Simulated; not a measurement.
Terminations of the (100) surface of germanium, measured from the surface '1 pair of surface atoms bonded, H on every dangling bond'. Atoms come from or go to: B: alpha boron, Br: ½ Br2(g), C: graphite, Cl: ½ Cl2(g), Ge: germanium, H: ½ H2(g), N: ½ N2(g), O: ½ O2(g), S: ⅛ S8(g), Si: silicon. ΔE is the energy of forming the row's surface from that one (negative: more stable at these reservoirs); the vacuum level's shift is aligned on the shared bottom. No zero-point or thermal terms. These are constructed structures in small cells; real faces may alloy, dewet or reconstruct in larger ones, and not all known structures of the face are among them. Slabs of about 17 Å, Fermi-Dirac smearing of 0.025 eV. Bottom of the slabs: built like the top, H on every dangling bond, free. Relaxed from the named starts with such symmetry as they have, on meshes of like density; energies extrapolated to zero smearing; spin only where a row says so; no spin-orbit coupling, no U. Brackets mark spin-polarised runs, whose order is one that fits the cell. Where a second, spin-polarised start was run, the lower counts. A dash marks a value that is undefined for that row (no clear gap, or no work function of a gapped slab) or was not read reliably on its mesh.

Computed with PBE (plane waves to 420 eV, PAW).

```tsv
surface	atoms added per 1x1	ΔE per 1x1 (eV)	shift of the vacuum level (eV)
unpaired: 0 pairs of surface atoms bonded, H on every dangling bond (like top atoms buckled by 1.1 Å)	+1 H	0.16	-0.03
1 pair of surface atoms bonded, Si on all surface atoms, Cl on every dangling bond	+1 Cl, -1 Ge, -1 H, +1 Si	-1.64	0.95
1 pair of surface atoms bonded, NH2 on every dangling bond	+1 H, +1 N	-0.69	-0.28
1 pair of surface atoms bonded, H on every dangling bond	none	0.00	0.00
unpaired: 0 pairs of surface atoms bonded, no caps (1 Ge–Ge bonds formed; like top atoms buckled by 0.8 Å)	-1 H	0.51	0.05
1 pair of surface atoms bonded, SH on every dangling bond	+1 S	?	0.51
1 pair of surface atoms bonded, no caps	-1 H	0.50	0.04
1 pair of surface atoms bonded, OH on every dangling bond	+1 O	-2.48	0.33
1 pair of surface atoms bonded, C on one of 2 surface atoms, no caps (2 C–Ge bonds formed)	+0.5 C, -0.5 Ge, -1 H	1.78	0.07
1 pair of surface atoms bonded, Br on every dangling bond	+1 Br, -1 H	-1.14	1.18
1 pair of surface atoms bonded, CH3 on every dangling bond	+1 C, +2 H	-0.77	-0.80
1 pair of surface atoms bonded, B on one of 2 surface atoms (three bonds, no cap there), Cl on every dangling bond elsewhere	+0.5 B, +0.5 Cl, -0.5 Ge, -1 H	0.29	1.19
```

### Question
Fill in the missing entries.

### Answer

- 1 pair of surface atoms bonded, SH on every dangling bond, ΔE per 1x1 (eV): -0.65
